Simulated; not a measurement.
A bare Na wire along [100], 9 atoms a period, relaxed period 3.880 Å, atoms kept at their unstrained positions across the axis at each strain.

```
strain  energy (meV a period)  axial force (nN)
------  ---------------------  ----------------
-0.015                   +4.3             -0.23
+0.015                   +3.4             +0.19
```

Calculation: PBE (plane waves to 420 eV, PAW). Mesh 1×1×16. No spin polarisation. One-dimensional cell, images about 11 Å apart. An idealised model, cut from the bulk lattice. The unstrained wire was relaxed within the start's symmetry and period; the strained ones were not free to thin or thicken, and forces of up to 0.011 eV/Å across the axis remain on their atoms. Buckling under compression is shut out by symmetry and the short period. Energies are free energies at a Fermi–Dirac width of 0.05 eV, from the unstrained cell.

Largest distance between nuclei across the axis 8.4 Å.

Problem. Work out the axial stiffness dF/dε at fixed cross-section in two ways, and what it means for a modulus.

Solution. From the forces: (+0.19 − (-0.23))/0.030 = 14.0 nN. From the energies: (E₊ + E₋)/(ε² c) = 0.0077 eV/(0.015² × 3.880 Å) = 8.82 eV/Å = 14.1 nN. The two agree to within 1 %. A modulus needs an area, which is a convention at this size: a disc as wide as the nuclei (8.4 Å) gives 25 GPa, one 2.5 Å wider 15 GPa. Neither is a Young's modulus, since the wire could not contract or widen sideways; letting it do so would lower the stiffness.
